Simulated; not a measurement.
Bond-angle distributions (per cent of the angles at each element, bins of 10°) of a relaxed model of amorphous zirconia (Zr16O32) at 5.23 g/cm³. Computed with PBE, scalar-relativistic without spin-orbit coupling (plane waves to 420 eV, PAW).

The cell was made by melting and quenching with the CHGNet potential and then relaxed with DFT. O atoms were pushed apart under 1.9 Å during the dynamics, to hinder bonds among them. The hot cell started wider than the set density and was brought back towards it in steps. It is the lowest in DFT energy of 2 quenches. It is a model cell: composition and starting density were chosen by hand, and all elements were melted together. No dispersion term was used. Its density started from a set value of 4.99 and ended at 5.23 g/cm³. Cooling (nominally 480 K/ps over its main leg) ran many orders faster than in experiment, which tends to leave more defects and strain. A cell of this size samples the disorder only roughly. Volume and shape were free in the relaxation.

Bonds are counted up to Zr-Zr 3.41 Å, Zr-O 2.70 Å, O-O 1.58 Å. Two cations that share two anions don't count as bonded, nor two that share one unless they lie closer than Zr-Zr 3.32 Å.

```tsv
angle (°)	at Zr	at O
50-60	0	0
60-70	5	0
70-80	31	0
80-90	13	7
90-100	7	27
100-110	8	27
110-120	3	11
120-130	7	8
130-140	11	8
140-150	10	8
150-160	2	4
160-170	2	1
170-180	1	0
```

They go with these counts of neighbours within the cut-offs, cation contacts included: Zr mean 6.5, most often 7; O mean 3.2, most often 3.
